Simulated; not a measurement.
```yaml
crystal:
  lattice:
    - [0.00000, 3.07867, 3.07867]
    - [3.07867, 0.00000, 3.07867]
    - [3.07867, 3.07867, 0.00000]
  atoms:
    - { symbol: Sb, position: [0.25000, 0.25000, 0.25000] }
    - { symbol: Al, position: [0.00000, 0.00000, 0.00000] }
```

Dynamical quadrupoles are not included in the interpolation of the phonons between the solved wave vectors. Spin-orbit coupling is not included. Unless called populations, κ holds the coherence term between modes besides the Boltzmann populations.

Q: Estimate the lattice thermal conductivity at 300 K from the linearised phonon Boltzmann equation (three-phonon plus isotope scattering), DFT at the PBEsol level (third-order constants from a 54-atom supercell out to 5.6 Å, harmonic mesh 6×6×6, k mesh 6×6×6, scattering mesh 15×15×15).

A: κ = 90 W/(m K). The result is for a perfect infinite crystal and omits four-phonon processes.

Computed at 300 K against measurement: lattice thermal conductivity 89.8 computed, 56 measured W/(m K) (+60 %; Cormac Toher, Corey Oses, Jose J. Plata et al., Physical Review Materials (2017), arXiv:1611.05714).  

The PAW data sets were generated under PBE and serve the other functionals too.
